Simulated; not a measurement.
One thermal frame of MoSi2 (C11b type), cell Si36Mo18, begun in the crystal structure [in the run: it stayed crystalline; mean temperature 1747 K (target 1720 K); density 5.91 g/cm³, volume +6 % from the start crystal's; under uneven stress (diagonal components 1.3 GPa apart)], 1720 K, computed (plane waves, PAW) at several levels on the same positions and k-sampling (2x2x2 mesh shifted by half a step); no spin polarisation or spin-orbit coupling.

The frame comes from MD with PBE. The base level is PBE (cutoff 420 eV), whose static pressure on this k-sampling is -3.1 GPa. On the run's last frame a denser k-mesh moved the forces by 0.032 eV/Å rms, the static pressure by 0.08 GPa and the free energy by 1 meV/atom, which is about how far such values are converged. That check is the base level's. Differences between levels on one k-sampling err less than the absolute values. Cutoffs of the other levels: 500 eV for r2SCAN, the files' default (420 eV for most) otherwise. Volume per atom 14.26 Å³.

```
level   static pressure less the base's (GPa)  rms force change from the base (eV/Å)            cost
------  -------------------------------------  -------------------------------------  --------------
PBE                                         0                                      0          (base)
r2SCAN                             (withheld)                                   0.07  (not compared)
```

Question: Fill in the missing entries.

Answer: 
- r2SCAN, static pressure less the base's (GPa): -3.3

The program is a quantum-chemistry and plane-wave code.
